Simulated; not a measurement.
zinc blende HgS, (001) cell, strained to Ge (HgS held in this type, which need not be the stable form; held in plane at the lattice of Ge): strain -3.76 and -3.76 % in plane, +5.35 % along the normal after relaxing.

```xyz
4
Lattice="4.0777 0.0000 0.0000 0.0000 4.0777 0.0000 0.0000 0.0000 6.3120" Properties=species:S:1:pos:R:3 pbc="T T T"
Hg     0.0000     0.0000     0.0000
S      2.0388     0.0000     1.5780
Hg     2.0388     2.0388     3.1560
S      0.0000     2.0388     4.7340
```

Methods: PBE (plane waves to 420 eV, PAW); PBE with spin-orbit coupling (plane waves to 420 eV, PAW); HSE06 (plane waves to 420 eV, PAW); HSE06 with spin-orbit coupling (plane waves to 420 eV, PAW). Geometries and values that name no level are of the first. Values not marked SOC have no spin–orbit coupling. Its k-point mesh 8×8×5, Fermi–Dirac width 0.01 eV. HSE06 ran on meshes of its own (5×5×3, 4×4×3); its edges and gaps are taken over the mesh and over extra points off it, mostly where PBE has its edges.

All levels ran on one geometry.

```tsv
level	mesh	gap (eV)	valence edge over the mean potential (eV)	conduction edge (eV)
PBE	8×8×5	under 0.05	–	–
HSE06	5×5×3	…	…	…
PBE+SOC	8×8×5	under 0.05	–	–
HSE06+SOC	4×4×3	…	…	…
```

Question: What belongs in the gaps?

Answer: 
- HSE06, gap (eV): 0.24
- HSE06, valence edge over the mean potential (eV): 1.75
- HSE06, conduction edge (eV): 1.99
- HSE06+SOC, gap (eV): 0.22
- HSE06+SOC, valence edge over the mean potential (eV): 1.77
- HSE06+SOC, conduction edge (eV): 1.99
